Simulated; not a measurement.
```yaml
crystal:
  lattice:
    - [1.36734, -7.11261, -4.32057]
    - [-1.36925, 7.11109, -4.31867]
    - [6.84116, 2.37113, 4.32155]
  atoms:
    - { symbol: Ru, position: [0.54147, 0.37475, 0.16631] }
    - { symbol: Ru, position: [0.29298, 0.50347, 0.04278] }
    - { symbol: Ru, position: [0.78908, 0.99926, 0.04297] }
    - { symbol: Ru, position: [0.28938, 0.99887, 0.54019] }
    - { symbol: Ru, position: [0.54464, 0.62674, 0.41668] }
    - { symbol: Ru, position: [0.04111, 0.12437, 0.41794] }
    - { symbol: Ru, position: [0.29100, 0.74987, 0.29031] }
    - { symbol: Ru, position: [0.79118, 0.24990, 0.29085] }
    - { symbol: Ru, position: [0.04131, 0.87452, 0.16674] }
    - { symbol: Ru, position: [0.54245, 0.12612, 0.91787] }
    - { symbol: Ru, position: [0.29126, 0.24825, 0.79131] }
    - { symbol: Mo, position: [0.53533, 0.86894, 0.66477] }
    - { symbol: Ru, position: [0.04148, 0.37563, 0.66542] }
    - { symbol: Ru, position: [0.79239, 0.50070, 0.54053] }
    - { symbol: Ru, position: [0.04258, 0.62522, 0.91744] }
    - { symbol: Ru, position: [0.79309, 0.75090, 0.79181] }
    - { symbol: Ru, position: [0.45963, 0.12378, 0.33368] }
    - { symbol: Mo, position: [0.20860, 0.24823, 0.20784] }
    - { symbol: Ru, position: [0.70893, 0.74923, 0.20839] }
    - { symbol: Ru, position: [0.20876, 0.75128, 0.71112] }
    - { symbol: Mo, position: [0.46037, 0.37611, 0.58496] }
    - { symbol: Ru, position: [0.95792, 0.87389, 0.58224] }
    - { symbol: Ru, position: [0.20495, 0.49939, 0.45700] }
    - { symbol: Ru, position: [0.70805, 0.00043, 0.45714] }
    - { symbol: Ru, position: [0.95862, 0.62494, 0.33356] }
    - { symbol: Ru, position: [0.45795, 0.87589, 0.08401] }
    - { symbol: Ru, position: [0.20984, 0.99757, 0.95819] }
    - { symbol: Ru, position: [0.45799, 0.62400, 0.83361] }
    - { symbol: Mo, position: [0.96205, 0.12861, 0.83102] }
    - { symbol: Ru, position: [0.71047, 0.25285, 0.71089] }
    - { symbol: Ru, position: [0.95651, 0.37663, 0.08377] }
    - { symbol: Ru, position: [0.70863, 0.49966, 0.95865] }
```

The numbers are results of PBE (plane waves to 420 eV, PAW), not measurements. No spin–orbit coupling; the runs are not spin-polarised. Its k-point mesh 5×5×5, Fermi–Dirac width 0.05 eV.

Problem. Give the composition and order of this alloy cell, and its volume and bond lengths.

Solution. A 32-atom cell of (Ru,Mo) started in the hexagonal close-packed structure, site fractions Ru 0.875, Mo 0.125, short-range order 0.00 among the nearest mixed sites of the first mixed sublattice (0 is random, a negative value favours unlike neighbours), space group P1 at the end.
| Item | Result |
|---|---|
| volume per atom | 14.01 Å³ |
| Ru–Ru bonds (within 1.22 times the sum of covalent radii) | 2.704 Å on average, from 2.653 to 2.764 (147) |
| Mo–Ru bonds (within 1.22 times the sum of covalent radii) | 2.713 Å on average, from 2.640 to 2.774 (42) |
| Mo–Mo bonds (within 1.22 times the sum of covalent radii) | 2.749 Å on average, from 2.746 to 2.752 (3) |
